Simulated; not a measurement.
The reference is HgSe in the zinc blende structure (space group F-43m, No. 216; a = 6.133 Å). Axes: x, y, z lie along the cube axes.

Level of theory: PBEsol (PAW; 420 eV plane waves; no SOC).

Base values:

The pressure comes out as 0.0 GPa and the shortest interatomic distance is 5.018 bohr.

Now apply this change: biaxial strain +2.00 %, plane normal [001], relaxed out of plane (Cartesian); in-plane vectors clamped, the third vector and the atoms free.

Q: How does this affect the energy relative to the base, pressure and shortest interatomic distance?

A: The energy rises by 2.6 meV/atom; the pressure (mean of the normal stresses, compression positive) goes from zero to -0.5 GPa; the shortest interatomic distance increases by 0.017 bohr to 5.035 bohr.

Spin-orbit coupling, missing from the scalar runs, can matter with Hg. Whether these cells are dynamically stable was not tested. All final runs are without spin polarisation.
